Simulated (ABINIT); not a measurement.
ABINIT run on CdI₂ (P1, 3 atoms in the cell): self-consistent single point.

Level of theory: PBEsol, PAW (JTH v2.0 PBE PAW, files made for PBE) (plane waves; ABINIT).

The change in words: atoms moved at random. Reference geometry:
```yaml
crystal:
  lattice:
    - [4.29101, 0.00000, 0.00000]
    - [-2.14550, 3.71612, 0.00000]
    - [0.00000, 0.00000, 7.30358]
  atoms:
    - { symbol: Cd, position: [0.00000, 0.00000, 0.00000] }
    - { symbol: I, position: [0.33333, 0.66667, 0.23579] }
    - { symbol: I, position: [0.66667, 0.33333, 0.76421] }
```

Reference input (self-consistent single point, DFT, PBEsol, plane waves, PAW (JTH v2.0 PBE PAW, files made for PBE)): pseudos = [Cd.GGA_PBE-JTH.xml, I.GGA_PBE-JTH.xml]; ecut = 40 Ry; pawecutdg = 80 Ry; pawxcdev = 0; ixc = -116133; occopt = 3; tsmear = 0.00036749 Ha; ngkpt = 5 5 3; nshiftk = 1; shiftk = 0 0 0; potentials = JTH v2.0 PBE PAW; nband = 18. This run's input differs from it in these lines:

```diff
@@ -5,4 +5,4 @@
 rprim
-         8.1088340604   -0.0000000841    0.0000000000
-        -4.0544169574    7.0224563334    0.0000000000
+         8.1088336980    0.0000000000    0.0000000000
+        -4.0544168490    7.0224566051    0.0000000000
          0.0000000000    0.0000000000   13.8017659293
@@ -13,5 +13,5 @@
 xred
-         0.0000000000    0.0000000000    0.0000000000
-         0.3333333333    0.6666666667    0.2357900000
-         0.6666666667    0.3333333333    0.7642100000
+         0.9963970000    0.9927480000    0.9967710000
+         0.3215140000    0.6607500000    0.2361790000
+         0.6820890000    0.3465020000    0.7670500000
 ecut 40 Ry
```

The program printed (abridged):

```
--- !BeginCycle
solver: {iscf: 17, nstep: 60, nline: 4, wfoptalg: 10, }
tolerances: {tolvrs: 1.00E-12, }
...

     iter   Etot(hartree)      deltaE(h)  residm     nres2
 ETOT  1  -70.858642156580    -7.086E+01 1.393E-01 2.863E+00
 ETOT  2  -71.090934970716    -2.323E-01 1.900E-01 6.087E+03
 ETOT  3  -70.971771114658     1.192E-01 3.922E-02 6.723E-01
 ETOT  4  -70.971924785854    -1.537E-04 8.176E-02 1.355E-01
 ETOT  5  -70.971614084157     3.107E-04 1.012E-01 4.467E-02
   [... 35 lines left out ...]
 ETOT 41  -70.971708513392     2.416E-13 2.797E-05 1.474E-11
 ETOT 42  -70.971708513393    -7.248E-13 2.132E-05 1.919E-12
 ETOT 43  -70.971708513393    -1.279E-13 1.964E-05 1.822E-12
 ETOT 44  -70.971708513393    -2.132E-13 1.542E-05 2.315E-13
 At SCF step   44       nres2   =  2.32E-13 < tolvrs=  1.00E-12 =>converged.

 Cartesian components of stress tensor (hartree/bohr^3)
  sigma(1 1)=  4.02268064E-05  sigma(3 2)= -6.80072415E-06
  sigma(2 2)=  3.98264495E-05  sigma(3 1)= -5.78729917E-06
  sigma(3 3)=  3.36225440E-05  sigma(2 1)= -9.60992302E-07

 ----iterations are completed or convergence reached----

 reduced coordinates (array xred) for    3 atoms
       0.996397000000      0.992748000000      0.996771000000
       0.321514000000      0.660750000000      0.236179000000
       0.682089000000      0.346502000000      0.767050000000
 cartesian forces (eV/Angstrom) at end:
    1     -0.00043368176248     0.08847842594579     0.18359543310051
    2      0.03997806600023     0.00179803506717    -0.24365068976289
   [... lines left out ...]
 Fermi (or HOMO) energy (hartree) =  -0.10994   Average Vxc (hartree)=  -0.30217
   [... lines left out ...]
'-kT*entropy'       :  4.07674090354185E-16
total_energy        : -7.09717086175124E+01
total_energy_eV     : -1.93123840639120E+03
...

-Cartesian components of stress tensor (GPa)         [Pressure= -1.1148E+00 GPa]
- sigma(1 1)=  1.18351331E+00  sigma(3 2)= -2.00084179E-01
- sigma(2 2)=  1.17173440E+00  sigma(3 1)= -1.70268191E-01
- sigma(3 3)=  9.89209232E-01  sigma(2 1)= -2.82733649E-02

 Calculation completed.
```

The run converged in 44 iterations. Against the reference run the free energy rises by 1.5 meV/atom, the pressure goes from -1.30 to -1.11 GPa, the largest force goes from 0.206 to 0.247 eV/Å and the gap on the mesh hardly changes (2.379 to 2.370 eV).

The starting cell comes from a database of computed structures (which also holds hypothetical and non-ambient phases and stackings), without a prior relaxation at this level. For this run, on top of that: atoms moved at random. Spin-orbit coupling is off. The potentials were made for another functional than the one used.

Cost on one core of a shared machine: roughly 7 min.
